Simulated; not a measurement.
Consider the following.

Host crystal: wurtzite AlN, with a band gap (PBE, scalar-relativistic without spin-orbit coupling).

End structure of NH2 on the 1x1 (10-10) surface of wurtzite AlN (cut with top plane Al + N), one in a 2x1 cell, started at the site 'hollow Al-Al-N-N':

```xyz
35
Lattice="6.2605 0.0000 0.0000 0.0000 5.0182 0.0000 0.0000 0.0000 28.5000" Properties=species:S:1:pos:R:3 pbc="T T T"
Al     1.5651     5.1306     9.9986
Al     4.6954     5.1306     9.9986
N      1.5651     1.8725     9.7801
N      4.6954     1.8725     9.7801
Al     0.0000     2.4583    10.5517
Al     3.1303     2.4583    10.5517
N      0.0000     4.3731    10.6282
N      3.1303     4.3731    10.6282
Al     0.0000     5.0106    12.4874
Al     3.1303     5.0106    12.4874
N      0.0000     1.8946    12.4474
N      3.1303     1.8946    12.4474
Al     1.5651     2.4809    13.3250
Al     4.6954     2.4809    13.3250
N      1.5651     4.3993    13.3470
N      4.6954     4.3993    13.3470
Al     1.5650     4.9957    15.1683
Al     4.6954     4.9984    15.1675
N      1.5650     1.8897    15.1453
N      4.6953     1.8969    15.1565
Al     0.0141     2.4947    16.0311
Al     3.1160     2.4946    16.0311
N      0.0018     4.4032    16.0510
N      3.1283     4.4031    16.0506
Al    -0.0326     4.9861    17.9117
Al     3.1627     4.9858    17.9109
N      0.0047     1.8733    17.8612
N      3.1253     1.8731    17.8613
Al     1.5652     2.4403    18.7917
Al     4.6952     2.6208    18.4638
N      1.5651     4.3125    18.6048
N      4.6951     4.3833    18.7381
N      1.5672     1.5343    20.4106
H      2.3941     1.1812    20.8877
H      0.7431     1.1878    20.8974
```

Set-up: 35 atoms, 8.9 Å thick at the start under the adsorbate (thin: gaps and levels are the slab's own); mesh 3x4x1; 0.01 eV smearing; dipole correction on; single point; no symmetry held, on the structure that PBE left; spin-polarised, ending with about 1.0 μB a cell; orders that need a larger cell were not tried, no spin-orbit, no U, no dispersion correction. The program's check for a lower electronic state was not made. At the end it is bonded to Al. In PBE it is, or lies within 0.03 eV of, the lowest of the starts that converged; the order may differ at this level.

A negative adsorption energy means that the adsorbate is more stable on the surface than in its reference.

**Question.** Give the change of the step from the bottom to the top vacuum level, against the clean slab at the level r2SCAN, at the PBE geometry and the start's symmetry.

**Answer.** -0.43 eV

**Question.** What is the computed adsorption energy against NH3(g) − ½ H2(g) at the same level (r2SCAN, at the PBE geometry and the start's symmetry)?

**Answer.** 0.041 eV
